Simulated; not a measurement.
A junction of GaN and ZnO (wurtzite type) with the (10-10) plane, the lattice of GaN, an extra in-plane strain of +3 %, plain interfaces has a valence offset of -0.92 eV and a conduction offset of -1.00 eV (ZnO less GaN; cell of 4/4 layers).

Plane-wave PAW runs of the program at 420 eV without spin–orbit coupling: superlattices relaxed at PBE give the line-up of the potential, and HSE06 the edges of the strained bulks, on coarser meshes and at the points of PBE's edges. Conduction edges are the lowest valleys, and lattices are PBE's, which mostly lie over measured ones. Materials are held in the type named, stable or not, and perovskites are cubic and untilted by symmetry.

The pair is picked from cases where an offset moves by 0.05 eV or more; larger jumps than 0.2 eV per 1 % of strain, or 0.6 eV, are left out as doubtful line-ups.

Task: How do they change on going to an extra in-plane strain of 0 %, all else kept?

Result: The valence offset moves by +0.11 eV to -0.81 eV, and the conduction offset moves by -0.32 eV to -1.32 eV.
